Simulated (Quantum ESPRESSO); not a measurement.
Input and output of a self-consistent single point for a (001) slab of Ta (cut from a parent of space group no. 229; 4 atoms in the cell) (Quantum ESPRESSO).

Method of the run: PBE, PseudoDojo standard norm-conserving (PBE) pseudopotentials (plane waves; Quantum ESPRESSO).

```
CELL_PARAMETERS angstrom
      3.38897     0.00000     0.00000
      0.00000     3.38897     0.00000
      0.00000     0.00000    20.96480
ATOMIC_POSITIONS crystal
  Ta 0.00000 0.00000 0.46053
  Ta 0.50000 0.50000 0.38159
  Ta 0.00000 0.00000 0.61841
  Ta 0.50000 0.50000 0.53947
```

Reference input (self-consistent single point, DFT, PBE, plane waves, PseudoDojo standard norm-conserving (PBE) pseudopotentials): ecutwfc = 60 Ry; occupations = smearing; smearing = gauss; degauss = 0.0036749 Ry; mixing_mode = local-TF; potentials = {Ta: Ta.upf}; K_POINTS = automatic 10 10 1 0 0 0; conv_thr = 1e-09 Ry; mixing_beta = 0.4. This run's input differs from it in these lines:

```diff
@@ -31,3 +31,3 @@
 K_POINTS {automatic}
-10 10 1  0 0 0
+8 8 1  0 0 0
 CELL_PARAMETERS {angstrom}
```

Output, abridged:

```
     Self-consistent Calculation

     iteration #  1     ecut=    60.00 Ry     beta= 0.40

---- Real-time Memory Report at c_bands before calling an iterative solver
           205 MiB given to the printing process from OS
           166 MiB allocation reported by mallinfo(arena+hblkhd)
------------------

     total energy              =    -520.57465586 Ry
     estimated scf accuracy    <       3.03704804 Ry

     iteration #  2     ecut=    60.00 Ry     beta= 0.40

---- Real-time Memory Report at c_bands before calling an iterative solver
           264 MiB given to the printing process from OS
   [... lines left out ...]

---- Real-time Memory Report at c_bands before calling an iterative solver
           289 MiB given to the printing process from OS
           225 MiB allocation reported by mallinfo(arena+hblkhd)
------------------

     total energy              =    -520.51491576 Ry
     estimated scf accuracy    <          4.3E-09 Ry

     iteration # 35     ecut=    60.00 Ry     beta= 0.40

---- Real-time Memory Report at c_bands before calling an iterative solver
           289 MiB given to the printing process from OS
           225 MiB allocation reported by mallinfo(arena+hblkhd)
------------------
     End of self-consistent calculation

     the Fermi energy is     3.1253 ev

!    total energy              =    -520.51491576 Ry
     estimated scf accuracy    <          5.4E-10 Ry
     smearing contrib. (-TS)   =      -0.00041115 Ry
     internal energy E=F+TS    =    -520.51450461 Ry

     convergence has been achieved in  35 iterations

     Forces acting on atoms (cartesian axes, Ry/au):

     atom    1 type  1   force =     0.00000000    0.00000000   -0.02768275
     atom    2 type  1   force =     0.00000000    0.00000000    0.05651884
     atom    3 type  1   force =     0.00000000    0.00000000   -0.05651884
     atom    4 type  1   force =     0.00000000    0.00000000    0.02768275

     Total force =     0.089002     Total SCF correction =     0.000122

          total   stress  (Ry/bohr**3)                   (kbar)     P=      -58.93
  -0.00046425   0.00000000   0.00000000          -68.29        0.00        0.00
   0.00000000  -0.00046425   0.00000000            0.00      -68.29        0.00
   0.00000000   0.00000000  -0.00027321            0.00        0.00      -40.19

   JOB DONE.
```

The run converged in 35 iterations. Against the reference run the free energy hardly moves (within 1 meV/atom) and the largest force goes from 1.485 to 1.453 eV/Å.

The starting cell comes from a database of computed structures (which also holds hypothetical and non-ambient phases and stackings), without a prior relaxation at this level. The slab is cut from that crystal, and its faces are unrelaxed. Its lattice was rescaled in the plane by a random factor within 2.5 % of one. Spin polarisation is off. Forces in this geometry exceed 1 eV/Å.

Cost on one core of a shared machine: roughly 6 min.
